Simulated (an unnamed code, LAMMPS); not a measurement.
Crystalline C, 1728 atoms, one frame of classical dynamics at 1500 K, cell scaled from the potential's lattice parameter to the PBE one and held. Cell 21.43 × 21.43 × 21.43 Å, C1728, 1728 atoms. Prepared with Erhart-Albe potential (SiC_Erhart-Albe.tersoff) (LAMMPS): 30 ps at 1500 K at fixed volume, last frame. 

Basis: localised support functions (accuracy medium) on a full density matrix. k-points: zone centre alone; occupations: Fermi-Dirac, 0.13 eV; spin polarisation not allowed. No spin-orbit coupling.

Question: What is the computed energy and bonding (PBE, support functions at accuracy medium on the grid of 420 eV run with the unnamed code)?

Answer: 
energy of this one frame (with the electrons' smearing term) over the static perfect crystal, per atom: 0.140 eV/atom
coordination (neighbours within 1.788 Å): 0.1 % 3-fold, 99.9 % 4-fold
C-C bonds, mean ± spread: 1.550 ± 0.058 Å
bond angles, mean ± spread: 109.4° ± 3.8°
pressure (static part): 4.51 GPa
